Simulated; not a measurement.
# Energy from pressure between two volumes: C (R-3m, 2 atoms in the cell)

```
C
1.0
    0.00000     1.79242     1.79242
    1.79242     0.00000     1.79242
    1.79242     1.79242     0.00000
C
2
Cartesian
  0.02887   0.02887   0.02887
  0.89621   0.89621   0.89621
```

Method of the run: PBE, PAW files (plane waves).

Settings: basis.ecutwfc = 1010 eV; kpoints.mp_grid.grid = 12 12 12; hamiltonian.xc = pbe; hamiltonian.pseudopotentials = {kind: paw} (the program's default PAW files); scf.occupations.method = fermi_dirac; scf.occupations.width = 0.01 eV. This cutoff ends a ladder whose last two steps agree within 1 meV/atom.

The second cell is the first with its lattice scaled by 0.98, at the same fractional positions.

The starting cell has typed, rounded lattice constants, without a prior relaxation at this level. Its lattice was rescaled by up to half a per cent. One atom was moved a little off its site on purpose. Forces in the first cell exceed 1 eV/Å. The program's pressure includes its estimate of the finite-basis (Pulay) stress.

| cell | volume (Å³/atom) | pressure (GPa) | F less the first cell's (meV/atom) |
|---|---|---|---|
| first | 5.7586 | -3.82 | 0.00 |
| second | 5.4200 | 24.51 | ? |

Problem. Estimate the energy of the second cell from the pressures, and the bulk modulus between the two volumes.

Solution. With P = −dF/dV, the trapezoid gives ΔF ≈ −(P₁ + P₂)/2 · ΔV = −(10.345 GPa) · (-0.3386 Å³) = 21.86 meV/atom (1 eV/Å³ = 160.22 GPa). The modulus at fixed fractional positions is B = −ΔP/Δln V = 468 GPa, a mean over the interval. P(V) is curved, so the trapezoid lies high by about |ΔV|³·B·(1 + B′)/(12·V̄²) = 1.51 meV/atom for an assumed B′ = 4, which leaves 20.35 meV/atom. The runs gave 20.48 meV/atom, a miss of 0.13 meV/atom. Cases were kept where this miss is small, so the page shows the method and is no test of it.

Left out of this page: 15 runs of the series outside the window shown, repeating another row's setting, or not comparable.

Keys are those of the program.
